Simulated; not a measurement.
Unnamed-code run on Be4NiGe (F-43m, 6 atoms in the cell): self-consistent single point.

Level of theory: PBEsol, PAW files made with PBE (plane waves; the unnamed code).

```
CELL_PARAMETERS angstrom
      0.00000     3.06591     3.06591
      3.06591     0.00000     3.06591
      3.06591     3.06591     0.00000
ATOMIC_POSITIONS crystal
  Be 0.37674 0.37674 0.37674
  Be 0.86978 0.37674 0.37674
  Be 0.37674 0.37674 0.86978
  Be 0.37674 0.86978 0.37674
  Ni 0.75000 0.75000 0.75000
  Ge 0.00000 0.00000 0.00000
```

Reference input (self-consistent single point, DFT, LDA (PW92), plane waves, PAW files made with PBE): basis.ecutwfc = 30.9 Ry; kpoints.mp_grid.grid = 12 12 12; hamiltonian.xc = lda; hamiltonian.pseudopotentials = {kind: paw} (the program's default PAW files); scf.occupations.method = fermi_dirac; scf.occupations.width = 0.0037 Ry. This run's input differs from it in these lines:

Unnamed-code input:
```diff
@@ -17,3 +17,3 @@
 hamiltonian:
-  xc: lda
+  xc: pbesol
   pseudopotentials: { paw: { folder: ./paw }, kind: paw }
```

Output, abridged:

```
SCF iter   1: F=—  HF=-10421.352085 eV  |F-HF|=—  |Δ(HF+E_count)|=         —  Δρ=7.41e-2  dr2=4.14e0  ethr=3.10e-3  ⟨swp⟩=6.4  Hψ=8771  notcnv=0
all-band conjugate gradients solve this SCF's bands
preconditioner: auto → Kerker (q_TF=auto, 2.567 Å⁻¹)
SCF iter   2: F=—  HF=-10420.597073 eV  |F-HF|=—  |Δ(HF+E_count)|=   7.55e-1  Δρ=3.38e-2  dr2=1.28e0  ethr=3.10e-3  ⟨swp⟩=3.0  Hψ=3972  notcnv=0  defer=57
   [... lines left out ...]
SCF iter   6: F=—  HF=-10420.145047 eV  |F-HF|=—  |Δ(HF+E_count)|=   1.89e-4  Δρ=4.52e-4  dr2=5.85e-5  ethr=3.44e-6  ⟨swp⟩=2.5  Hψ=2900  notcnv=0  defer=48
SCF iter   7: F=—  HF=-10420.145067 eV  |F-HF|=—  |Δ(HF+E_count)|=   1.98e-5  Δρ=7.04e-5  dr2=2.18e-6  ethr=1.46e-7  ⟨swp⟩=2.4  Hψ=3180  notcnv=0  defer=48
SCF iter   8: F=—  HF=-10420.145065 eV  |F-HF|=—  |Δ(HF+E_count)|=   1.70e-6  Δρ=1.44e-5  dr2=1.47e-7  ethr=5.44e-9  ⟨swp⟩=2.0  Hψ=3025  notcnv=0  defer=48
SCF iter   9: F=-10420.145065 eV  HF=-10420.145065 eV  |F-HF|=4.73e-8  |Δ(HF+E_count)|=   6.97e-8  Δρ=8.46e-6  dr2=3.93e-8  ethr=2.50e-10  ⟨swp⟩=7.8  Hψ=8559  notcnv=0
SCF 1 converged in 9 iterations: F = -10420.145065 eV  dr2 = 3.93e-8
Free energy (F): -10420.145065 eV
Internal energy: -10420.124095 eV  (E = F + TS)
E sigma→0 (E₀):  -10420.134580 eV
Entropy (-TS):   -0.020970 eV (-3.495 meV/atom)
Fermi energy:    11.923412 eV
--- Forces (eV/Å), atoms counted from 1 ---
  atom   1  Be    -0.01750013    -0.01750013    -0.01750013
  atom   2  Be    -0.01750013     0.01750013     0.01750013
  atom   3  Be     0.01750013     0.01750013    -0.01750013
  atom   4  Be     0.01750013    -0.01750013     0.01750013
  atom   5  Ni    -0.00000000    -0.00000000     0.00000000
  atom   6  Ge    -0.00000000     0.00000000     0.00000000
--- Stress (GPa, compression-positive) ---
       -3.796032       0.000000      -0.000000
       -0.000000      -3.796032       0.000000
       -0.000000       0.000000      -3.796032
  P = ⅓ Tr σ = -3.7960 GPa (-37.960 kbar)
  The stress holds the Pulay correction. Without it, at fixed plane waves, as pw.x and ABINIT print it: P = -3.8417 GPa
```

The run converged in 9 iterations. Against the reference run the pressure goes from -8.04 to -3.80 GPa and the largest force goes from 0.005 to 0.030 eV/Å.

The starting cell comes from a database of computed structures (which also holds hypothetical and non-ambient phases and stackings), without a prior relaxation at this level. Spin polarisation is off. With a pressure of about -4 GPa the cell is away from its equilibrium volume at this level. The unnamed code's pressure includes its estimate of the finite-basis (Pulay) stress.
